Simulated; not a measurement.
```yaml
crystal:
  lattice:
    - [6.41409, 0.00000, 0.00000]
    - [-3.20705, 5.55477, 0.00000]
    - [0.00000, 0.00000, 27.12800]
  atoms:
    - { symbol: Ga, position: [0.16149, 0.32526, 0.35326] }
    - { symbol: Ga, position: [0.16377, 0.83851, 0.35326] }
    - { symbol: Ga, position: [0.66667, 0.33333, 0.35352] }
    - { symbol: Ga, position: [0.67474, 0.83623, 0.35326] }
    - { symbol: N, position: [0.33500, 0.16799, 0.33969] }
    - { symbol: N, position: [0.33333, 0.66667, 0.35675] }
    - { symbol: N, position: [0.83201, 0.16701, 0.33969] }
    - { symbol: N, position: [0.83299, 0.66500, 0.33969] }
    - { symbol: Ni, position: [0.19101, 0.23630, 0.44272], spin: 0.7 }
    - { symbol: Ni, position: [0.33333, 0.66667, 0.43110], spin: 0.7 }
    - { symbol: Ni, position: [0.47306, 0.09650, 0.44009], spin: 0.7 }
    - { symbol: Ni, position: [0.62344, 0.52694, 0.44009], spin: 0.7 }
    - { symbol: Ni, position: [0.76370, 0.95471, 0.44272], spin: 0.7 }
    - { symbol: Ni, position: [0.90350, 0.37656, 0.44009], spin: 0.7 }
    - { symbol: Ni, position: [0.04529, 0.80899, 0.44272], spin: 0.7 }
    - { symbol: Ni, position: [0.38298, 0.47988, 0.51396], spin: 0.7 }
    - { symbol: Ni, position: [0.52012, 0.90310, 0.51396], spin: 0.7 }
    - { symbol: Ni, position: [0.66667, 0.33333, 0.51477], spin: 0.7 }
    - { symbol: Ni, position: [0.80942, 0.76253, 0.51635], spin: 0.7 }
    - { symbol: Ni, position: [0.95311, 0.19058, 0.51635], spin: 0.7 }
    - { symbol: Ni, position: [0.09690, 0.61702, 0.51396], spin: 0.7 }
    - { symbol: Ni, position: [0.23747, 0.04689, 0.51635], spin: 0.7 }
    - { symbol: Ni, position: [0.42857, 0.28571, 0.58970], spin: 0.7 }
    - { symbol: Ni, position: [0.57143, 0.71429, 0.58961], spin: 0.7 }
    - { symbol: Ni, position: [0.71429, 0.14286, 0.58970], spin: 0.7 }
    - { symbol: Ni, position: [0.85714, 0.57143, 0.58970], spin: 0.7 }
    - { symbol: Ni, position: [0.00000, 0.00000, 0.59063], spin: 0.7 }
    - { symbol: Ni, position: [0.14286, 0.42857, 0.58961], spin: 0.7 }
    - { symbol: Ni, position: [0.28571, 0.85714, 0.58961], spin: 0.7 }
    - { symbol: Ni, position: [0.19048, 0.23810, 0.66457], spin: 0.7 }
    - { symbol: Ni, position: [0.33333, 0.66667, 0.66426], spin: 0.7 }
    - { symbol: Ni, position: [0.47619, 0.09524, 0.66425], spin: 0.7 }
    - { symbol: Ni, position: [0.61905, 0.52381, 0.66425], spin: 0.7 }
    - { symbol: Ni, position: [0.76190, 0.95238, 0.66457], spin: 0.7 }
    - { symbol: Ni, position: [0.90476, 0.38095, 0.66425], spin: 0.7 }
    - { symbol: Ni, position: [0.04762, 0.80952, 0.66457], spin: 0.7 }
```

The numbers are results of PBE+D3(BJ) (plane waves to 420 eV, PAW), not measurements. No spin–orbit coupling. Its k-point mesh 6×6×1, Fermi–Dirac width 0.05 eV. A dipole correction is on.

**Question.** Name the layers and their stacking, and give its binding and band alignment.

**Answer.** Ni-slab (√7×√7) on GaN-ML (2×2), started at a twist of -19.1°, shifted by (1/3,2/3) (with Ga/N of the lower layer towards Ni of the upper; GaN-ML a predicted or substrate-bound sheet, here free; layers strained to one cell; started ferromagnetic); the local minimum reached from a spacing of 3.1 Å, and another start can end elsewhere.
- step of the vacuum level across the stack (top less bottom) = +0.29 eV
- in-plane strain of Ni-slab against the same thin slab relaxed alone = -0.5 %
- interaction energy of the frozen layers = -109.8 meV/Å²
- end of a closer start (2.1 Å) in a cell of the same size, but with the layers at another twist (-40.9° against -19.1° here), so that the difference isn't due to the starting distance alone = spacing 1.92 Å, energy -6.2 meV/Å² against this one
- interaction energy without the D3 term at this geometry = -59.9 meV/Å²
- work functions of the lower and upper faces = 4.85 and 5.14 eV
- estimate of the barrier from a rigid shift of the sheet's edges = withheld, since binding this strong or this close can mix the sheet's bands with the metal's
- work function of the free Ni-slab face = 5.13 eV
- electron barrier by the Schottky–Mott rule, from the layers frozen as in the stack = 2.36 eV (more than the frozen sheet's PBE gap of 2.03 eV, so the rule puts the Fermi level inside the sheet's valence band; not a barrier to expect in this strongly bound contact)
